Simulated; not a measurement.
Charge-transition levels above the valence-band maximum in wurtzite AlN (eV), with each charge state at its own geometry relaxed with PBE, and evaluated there with PBE and r2SCAN. Host gaps: PBE 4.03 eV, r2SCAN 4.67 eV. Set-up: 192-site cell; 2×2×1 shifted k-points; charged states image-corrected; energies good to tenths of an eV; flagged in the runs: for some of the defects a host whose relaxation on this sampling wasn't shown to rest. The rows are drawn at random from this host's settled ones; left out are rows whose spin state changes with the functional and levels within 0.3 eV of a band edge at the highest level.

```
defect                                                                                                         PBE  r2SCAN
------------------------------------------------------------------------------------------------------------  ----  ------
Al vacancy + O on the N site [started at the Al site; N 1.91 Å away, along c] (0/−1)                          1.13    1.50
Al vacancy + O on the N site [started at the Al site; N 1.91 Å away, along c] (+1/0)                          0.13    0.60
N vacancy (broken-bond start) [the N site; a neighbour pushed 0.95 Å away from the vacancy, along c] (+1/0)   3.28    3.59
C on the N site (0/−1)                                                                                        0.92    1.20
N vacancy (broken-bond start) [the N site; a neighbour pushed 0.95 Å away from the vacancy, along c] (+2/+1)  0.19    0.54
Al vacancy + O on the N site [started at the Al site; N 1.91 Å away, along c] (−1/−2)                         1.76    1.93
```

PBE less r2SCAN: over the 6 rows with both numbers, mean -0.32 eV, median -0.33 eV, mean size 0.32 eV, from -0.46 to -0.17 eV.
